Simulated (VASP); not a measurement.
TiB2: transverse stress against strain

TiB2 (AlB2 type, P6/mmm, 8.379 Å³/atom and stress up to 0.11 GPa in the relaxed cell, c along z) under a strain ε along c (axis z), the other axes held. PBEsol in VASP (plane waves, PAW), 600 eV, 18×18×14 Γ-centred mesh, Methfessel-Paxton smearing 0.10 eV; ions are relaxed, or left where forces stay under 0.02 eV/Å, within the symmetry of each cell. Stress is positive for a compressed cell.

Here s stands for strain and y for stress xx.

```csv
strain (%),stress xx (GPa)
-1.50,1.88
-1.00,1.26
-0.50,0.67
0.00,0.11
0.50,-0.42
1.00,-0.94
1.50,-1.43
3.00,?
```

Question: Fit y against s with a straight line, and predict the withheld value at s = 3.00.

Answer: Means: s 0, y 0.161. About the means, the sum of products is -7.7100 and the sum of squares of s is 7.0000; the slope is their ratio. Least squares gives y = 0.161 - 1.1014·s. Residuals (row less fit): 0.067, -0.002, -0.042, -0.051, -0.030, 0.000, 0.061; standard error 0.052 (degrees of freedom: 5). The slope gives the elastic constant C13 = about 110 GPa. At the withheld row, y = 0.161 - 1.1014 × 3.0 = -3.143 GPa. The calculation gives -2.76 GPa, 0.383 GPa above the prediction (8.3 % of the range of y in the table). The row lies outside the fitted rows, so this is an extrapolation. From the scatter of the fitted rows alone, a prediction at this place has a standard error of 0.081 GPa, so the miss is 4.7 times that.

A polynomial of degree 2 through the 12 other runs of the series gives -2.74 there, so most of the miss is curvature that the fit leaves out. In a metal these values are sensitive to mesh and smearing; energies are taken to zero smearing, stresses follow the free energy. The runs aren't spin-polarised. Rows are the converged runs of the series near zero and its far end, less any whose ions stayed unrelaxed beside relaxed ones; series whose fitted rows scatter by over a few per cent of the range, as at a crossing or softening among them, aren't shown in this form. Most that stay on the fit to the last digits aren't either.
